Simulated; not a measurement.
Structure of amorphous Si$_{36}$Ge$_{12}$ (periodic cell): The frame is taken from the quench, at a set temperature of 300 K (mean kinetic temperature of the stretch 314 K), run with the CHGNet potential and a short-range wall. The volume is set by the preparation, not predicted. It is a model cell: composition and starting density were chosen by hand, and all elements were melted together. Levels lie close to the Fermi energy in this frame, and no moments were tried. The stretch lasted under a few ps.

```xyz
48
Lattice="10.2184 0.0000 0.0000 0.0000 10.2184 0.0000 0.0000 0.0000 10.2184" Properties=species:S:1:pos:R:3 pbc="T T T"
Si     9.1891     4.2958     8.4898
Si     7.7715     3.3627     5.0036
Si     2.9634     7.3118     6.0073
Si     4.0999     3.5413     1.7291
Si     2.9481     3.7953     9.9993
Si     1.4245     9.1708     2.8679
Si     4.2841     5.1950     8.7135
Si     9.2135     7.8097     6.9324
Si     3.7546     7.4244     8.2271
Si     5.1817     1.3631     2.1126
Si     4.9118     3.8290     6.9803
Si     7.8499     1.1940     5.8951
Si     4.7795     7.2670     2.3712
Si     2.7175     9.5112     4.8677
Si     9.3967    10.0038     0.8708
Si     4.5242     0.6956     4.2876
Si     9.6042    10.1504     7.0781
Si     7.6432     2.8955     9.4278
Si     6.6080     9.5864     4.8617
Si     0.3083     6.6222     0.1795
Si     7.4288     7.5024     5.5155
Si     0.6821     5.0353     4.0615
Si     4.3603    10.1935     0.4943
Si     3.0418     8.4371     1.2062
Si     6.6364     5.1051     9.5764
Si     7.7102     4.6020     2.9480
Si     8.6020     6.6435     9.0832
Si     6.6053     8.6997     2.6096
Si     3.5684     2.6613     5.3297
Si     0.7306     6.3399     6.0772
Si     2.8199     4.1716     3.6078
Si     1.9165     8.0151     9.4791
Si     4.2144     5.9626     4.3543
Si     5.7261     5.2660     1.6287
Si     0.6284     4.2111    10.1547
Si     0.4440     6.9440     2.6213
Ge     6.3345     1.8276     7.7050
Ge     8.3835     6.9551     3.2366
Ge     6.3566     5.2369     5.7068
Ge     9.9576     0.7292     3.0810
Ge     3.9465     1.6143     9.0068
Ge     7.7564     1.5459     1.3892
Ge     9.8702     3.8914     6.0794
Ge     7.6094     8.4698     0.3096
Ge     0.6005     0.0954     9.1357
Ge     9.2384     3.3670     1.5182
Ge     1.3869     1.0370     6.0884
Ge     5.6405     9.1308     8.9953
```

Level of theory: PBE, scalar-relativistic without spin-orbit coupling (plane waves to 420 eV, PAW). Sampling: one k-point at (1/4, 1/4, 1/4); Fermi-Dirac width 0.05 eV; no spin polarisation. One k-point is coarse where levels lie close to the Fermi energy, as here: forces can move by some tenths of an eV/Å on a denser mesh.

What static pressure (without the ions' kinetic part) does the frame have on this sampling and cutoff?

-1.04 GPa

Give the DFT forces beside those of the CHGNet potential, and the mean absolute difference of the components.


```json
[
 {"atom": "Si1", "Fx": "1.04", "Fy": "0.10", "Fz": "-0.77", "Fx CHGNet": "0.59", "Fy CHGNet": "0.08", "Fz CHGNet": "-0.54"},
 {"atom": "Si2", "Fx": "-0.07", "Fy": "0.79", "Fz": "-0.78", "Fx CHGNet": "0.12", "Fy CHGNet": "0.39", "Fz CHGNet": "-0.30"},
 {"atom": "Si3", "Fx": "0.16", "Fy": "0.20", "Fz": "-0.76", "Fx CHGNet": "-0.19", "Fy CHGNet": "0.27", "Fz CHGNet": "-0.62"},
 {"atom": "Si4", "Fx": "0.30", "Fy": "-0.27", "Fz": "0.51", "Fx CHGNet": "0.16", "Fy CHGNet": "-0.10", "Fz CHGNet": "0.54"},
 {"atom": "Si5", "Fx": "0.06", "Fy": "-0.71", "Fz": "-0.31", "Fx CHGNet": "-0.24", "Fy CHGNet": "-0.55", "Fz CHGNet": "-0.37"},
 {"atom": "Si6", "Fx": "0.97", "Fy": "-0.83", "Fz": "0.07", "Fx CHGNet": "0.33", "Fy CHGNet": "-0.60", "Fz CHGNet": "0.25"},
 {"atom": "Si7", "Fx": "0.64", "Fy": "0.25", "Fz": "0.28", "Fx CHGNet": "0.39", "Fy CHGNet": "0.14", "Fz CHGNet": "0.12"},
 {"atom": "Si8", "Fx": "0.22", "Fy": "-0.43", "Fz": "0.42", "Fx CHGNet": "0.29", "Fy CHGNet": "-0.30", "Fz CHGNet": "0.16"},
 {"atom": "Si9", "Fx": "0.60", "Fy": "0.29", "Fz": "-0.49", "Fx CHGNet": "0.46", "Fy CHGNet": "0.13", "Fz CHGNet": "-0.26"},
 {"atom": "Si10", "Fx": "0.44", "Fy": "0.73", "Fz": "-0.10", "Fx CHGNet": "0.35", "Fy CHGNet": "0.55", "Fz CHGNet": "0.08"},
 {"atom": "Si11", "Fx": "0.07", "Fy": "-0.67", "Fz": "-0.48", "Fx CHGNet": "-0.05", "Fy CHGNet": "-0.76", "Fz CHGNet": "-0.39"},
 {"atom": "Si12", "Fx": "-0.19", "Fy": "-1.13", "Fz": "-0.01", "Fx CHGNet": "-0.28", "Fy CHGNet": "-0.84", "Fz CHGNet": "0.17"},
 {"atom": "Si13", "Fx": "-0.41", "Fy": "-0.54", "Fz": "0.55", "Fx CHGNet": "-0.27", "Fy CHGNet": "-0.28", "Fz CHGNet": "0.24"},
 {"atom": "Si14", "Fx": "-0.67", "Fy": "-0.63", "Fz": "-0.01", "Fx CHGNet": "-0.26", "Fy CHGNet": "-0.30", "Fz CHGNet": "0.04"},
 {"atom": "Si15", "Fx": "-0.36", "Fy": "0.07", "Fz": "-0.03", "Fx CHGNet": "-0.14", "Fy CHGNet": "-0.05", "Fz CHGNet": "-0.35"},
 {"atom": "Si16", "Fx": "0.70", "Fy": "-0.37", "Fz": "0.83", "Fx CHGNet": "0.22", "Fy CHGNet": "-0.20", "Fz CHGNet": "0.24"},
 {"atom": "Si17", "Fx": "-0.14", "Fy": "0.23", "Fz": "-0.36", "Fx CHGNet": "-0.07", "Fy CHGNet": "0.03", "Fz CHGNet": "-0.29"},
 {"atom": "Si18", "Fx": "-0.90", "Fy": "0.10", "Fz": "0.26", "Fx CHGNet": "-0.51", "Fy CHGNet": "-0.14", "Fz CHGNet": "0.30"},
 {"atom": "Si19", "Fx": "-0.61", "Fy": "1.32", "Fz": "-0.59", "Fx CHGNet": "-0.32", "Fy CHGNet": "0.75", "Fz CHGNet": "-0.19"},
 {"atom": "Si20", "Fx": "0.52", "Fy": "-1.02", "Fz": "1.07", "Fx CHGNet": "0.29", "Fy CHGNet": "-0.57", "Fz CHGNet": "0.44"},
 {"atom": "Si21", "Fx": "-0.01", "Fy": "-1.12", "Fz": "-0.18", "Fx CHGNet": "-0.07", "Fy CHGNet": "-0.34", "Fz CHGNet": "-0.22"},
 {"atom": "Si22", "Fx": "-0.12", "Fy": "0.06", "Fz": "-0.73", "Fx CHGNet": "0.22", "Fy CHGNet": "0.20", "Fz CHGNet": "-0.15"},
 {"atom": "Si23", "Fx": "-0.08", "Fy": "-0.04", "Fz": "-0.06", "Fx CHGNet": "-0.12", "Fy CHGNet": "0.23", "Fz CHGNet": "-0.18"},
 {"atom": "Si24", "Fx": "-0.48", "Fy": "0.67", "Fz": "1.14", "Fx CHGNet": "0.08", "Fy CHGNet": "0.28", "Fz CHGNet": "0.70"},
 {"atom": "Si25", "Fx": "-0.85", "Fy": "0.03", "Fz": "0.59", "Fx CHGNet": "-0.39", "Fy CHGNet": "0.04", "Fz CHGNet": "0.37"},
 {"atom": "Si26", "Fx": "-0.23", "Fy": "0.28", "Fz": "-0.44", "Fx CHGNet": "-0.12", "Fy CHGNet": "0.14", "Fz CHGNet": "-0.26"},
 {"atom": "Si27", "Fx": "-0.67", "Fy": "-0.27", "Fz": "-0.79", "Fx CHGNet": "-0.23", "Fy CHGNet": "0.15", "Fz CHGNet": "-0.23"},
 {"atom": "Si28", "Fx": "0.86", "Fy": "-0.44", "Fz": "-0.51", "Fx CHGNet": "0.37", "Fy CHGNet": "-0.19", "Fz CHGNet": "0.32"},
 {"atom": "Si29", "Fx": "-0.19", "Fy": "-0.15", "Fz": "0.43", "Fx CHGNet": "-0.18", "Fy CHGNet": "-0.04", "Fz CHGNet": "0.05"},
 {"atom": "Si30", "Fx": "0.17", "Fy": "0.49", "Fz": "0.26", "Fx CHGNet": "0.14", "Fy CHGNet": "0.11", "Fz CHGNet": "0.00"},
 {"atom": "Si31", "Fx": "0.70", "Fy": "-0.10", "Fz": "0.94", "Fx CHGNet": "0.50", "Fy CHGNet": "-0.03", "Fz CHGNet": "0.56"},
 {"atom": "Si32", "Fx": "-0.81", "Fy": "0.71", "Fz": "-0.26", "Fx CHGNet": "-0.65", "Fy CHGNet": "0.53", "Fz CHGNet": "-0.16"},
 {"atom": "Si33", "Fx": "0.20", "Fy": "0.54", "Fz": "0.31", "Fx CHGNet": "0.05", "Fy CHGNet": "0.38", "Fz CHGNet": "0.35"},
 {"atom": "Si34", "Fx": "0.98", "Fy": "-0.69", "Fz": "-0.47", "Fx CHGNet": "0.52", "Fy CHGNet": "-0.49", "Fz CHGNet": "-0.28"},
 {"atom": "Si35", "Fx": "0.28", "Fy": "0.70", "Fz": "-0.21", "Fx CHGNet": "0.08", "Fy CHGNet": "0.43", "Fz CHGNet": "-0.08"},
 {"atom": "Si36", "Fx": "-0.03", "Fy": "0.66", "Fz": "-0.51", "Fx CHGNet": "-0.10", "Fy CHGNet": "0.29", "Fz CHGNet": "-0.17"},
 {"atom": "Ge37", "Fx": "-0.73", "Fy": "0.01", "Fz": "0.30", "Fx CHGNet": "-0.34", "Fy CHGNet": "0.11", "Fz CHGNet": "0.20"},
 {"atom": "Ge38", "Fx": "-1.17", "Fy": "0.15", "Fz": "0.62", "Fx CHGNet": "-0.40", "Fy CHGNet": "0.14", "Fz CHGNet": "0.23"},
 {"atom": "Ge39", "Fx": "-0.69", "Fy": "0.78", "Fz": "-0.18", "Fx CHGNet": "-0.32", "Fy CHGNet": "0.30", "Fz CHGNet": "-0.26"},
 {"atom": "Ge40", "Fx": "-0.04", "Fy": "0.21", "Fz": "0.21", "Fx CHGNet": "0.14", "Fy CHGNet": "0.05", "Fz CHGNet": "0.00"},
 {"atom": "Ge41", "Fx": "-1.13", "Fy": "0.17", "Fz": "-0.34", "Fx CHGNet": "-0.35", "Fy CHGNet": "0.09", "Fz CHGNet": "-0.19"},
 {"atom": "Ge42", "Fx": "-1.35", "Fy": "-1.24", "Fz": "-0.52", "Fx CHGNet": "-0.95", "Fy CHGNet": "-0.34", "Fz CHGNet": "-0.33"},
 {"atom": "Ge43", "Fx": "0.53", "Fy": "-0.33", "Fz": "0.40", "Fx CHGNet": "0.15", "Fy CHGNet": "0.27", "Fz CHGNet": "0.30"},
 {"atom": "Ge44", "Fx": "-0.31", "Fy": "0.34", "Fz": "0.47", "Fx CHGNet": "-0.03", "Fy CHGNet": "-0.01", "Fz CHGNet": "-0.11"},
 {"atom": "Ge45", "Fx": "1.09", "Fy": "-0.18", "Fz": "0.16", "Fx CHGNet": "0.32", "Fy CHGNet": "-0.18", "Fz CHGNet": "0.28"},
 {"atom": "Ge46", "Fx": "1.16", "Fy": "1.07", "Fz": "0.64", "Fx CHGNet": "0.60", "Fy CHGNet": "0.46", "Fz CHGNet": "0.36"},
 {"atom": "Ge47", "Fx": "0.56", "Fy": "0.23", "Fz": "-0.11", "Fx CHGNet": "0.24", "Fy CHGNet": "-0.07", "Fz CHGNet": "-0.07"},
 {"atom": "Ge48", "Fx": "-0.01", "Fy": "-0.03", "Fz": "-0.48", "Fx CHGNet": "-0.04", "Fy CHGNet": "-0.19", "Fz CHGNet": "-0.30"}
]
```
(forces in eV/Å)
Mean absolute difference 0.264 eV/Å against an r.m.s. DFT component of 0.58 eV/Å.
